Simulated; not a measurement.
Base system: InAs in the zinc blende structure (space group F-43m, No. 216; a = 6.186 Å).

Structures relaxed with PBE, spin-orbit coupling left out.

Base:

Simulated powder pattern, Mo Kα, λ = 0.71073 Å (kinematic, ideal powder, no thermal factors, no anomalous dispersion; the 8 strongest lines at most, above 2 %, up to 2θ = 40°):

```tsv
2θ (°)	I/Imax (%)	hkl
11.42	100	(111)
18.70	81	(220)
21.97	54	(311)
26.57	15	(400)
29.00	23	(331)
32.69	31	(422)
34.73	17	(511)
39.73	16	(531)
```

One thing is altered: Sb replaces 66.7 % of the As, ordered in a cell of 6 atoms (starting symmetry Imm2) and fully relaxed.

Starting cell:

```xyz
6
Lattice="0.0000 -3.2463 -3.2463 -6.4927 0.0000 0.0000 3.2463 6.4927 -3.2463" Properties=species:S:1:pos:R:3 pbc="T T T"
Sb    -1.6232    -1.6232    -1.6232
As    -1.6232     1.6232    -4.8695
Sb    -4.8695     1.6232    -1.6232
In     0.0000     0.0000     0.0000
In     0.0000     3.2463    -3.2463
In    -3.2463     0.0000    -3.2463
```

Question: Where do the lines fall after the change?

Answer: 
Simulated powder pattern, Mo Kα, λ = 0.71073 Å (kinematic, ideal powder, no thermal factors, no anomalous dispersion; the 8 strongest lines at most, above 2 %, up to 2θ = 40°):

| 2θ (°) | I/Imax (%) | hkl |
|---|---|---|
| 10.89 | 100 | (101) |
| 17.83 | 85 | (200) |
| 20.94 | 36 | (231) |
| 20.96 | 18 | (033) |
| 27.64 | 23 | (301) |
| 31.14 | 21 | (332) |
| 33.08 | 13 | (361) |
| 37.83 | 11 | (431) |

The indices refer to each structure's own conventional cell; one index is shown for lines that coincide. The space group is now Imm2 (No. 44).

Each cell is one ordered arrangement of few atoms, which overstates ordering effects compared with a random alloy. Stability against distortions was not tested. All final runs are without spin polarisation.
